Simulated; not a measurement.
One structure in several materials: (110) film, 6 layers, bare, biaxial strain +1.5 %

Level of theory: PBE (plane waves to 420 eV, PAW).

Model cells with vacuum, each cut from its own PBE crystal and relaxed in the symmetry of the start; in-plane lattice held, smallest surface cell. Spin was allowed only where a name says so.

Scalar-relativistic, no spin-orbit coupling. Gaps are taken between the levels on each run's k-mesh (5 × 6 × 1 to 7 × 10 × 1), so the full bands can have a smaller gap, and small differences between materials may not hold.

```csv
material,gap (eV)
BAs (zinc blende),?
BN (zinc blende),2.44
ZnSe (zinc blende),1.62
ZnS (zinc blende),2.27
BP (zinc blende),0.53
InP (zinc blende),0.97
GaAs (zinc blende),?
GaP (zinc blende),1.32
"SiC (zinc blende, 3C)",0.42
```

### Question
Fill in the missing entries.

### Answer

- BAs (zinc blende), gap (eV): 0.58
- GaAs (zinc blende), gap (eV): 0.81
